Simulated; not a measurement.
Band offsets of ZnO less MgO at a (11-20) junction, both in the wurtzite type (MgO held in this type, which need not be the stable form) on the lattice of GaN, plain interfaces, from a 7/7 superlattice relaxed at PBE. Every level ran on that geometry; hybrids on coarser meshes.

Levels used, each named beside its values: PBE (plane waves to 420 eV, PAW); HSE06 (plane waves to 420 eV, PAW); HSE06 with spin-orbit coupling (plane waves to 420 eV, PAW). Geometries and values that name no level are of the first. Values not marked SOC have no spin–orbit coupling; PBE gaps are too small against experiment. Its k-point mesh 4×5×1, Fermi–Dirac width 0.01 eV. HSE06 ran on meshes of its own (4×4×6, 3×3×1, 3×3×5); its edges and gaps are taken over the mesh and over extra points off it, mostly where PBE has its edges.

```csv
level,valence offset (eV),conduction offset (eV),alignment
PBE,+1.27,–,–
"HSE06 edges, PBE line-up",___,___,___
HSE06,___,___,–
HSE06+SOC,___,___,___
```

Task: Some entries are withheld; supply them.

Result: 
- HSE06 edges, PBE line-up, valence offset (eV): +1.22
- HSE06 edges, PBE line-up, conduction offset (eV): -1.48
- HSE06 edges, PBE line-up, alignment: type I
- HSE06, valence offset (eV): +1.18
- HSE06, conduction offset (eV): -1.52
- HSE06+SOC, valence offset (eV): +1.18
- HSE06+SOC, conduction offset (eV): -1.52
- HSE06+SOC, alignment: type I

Against the last row, PBE's valence offset differs by +0.09 eV (PBE less that row).
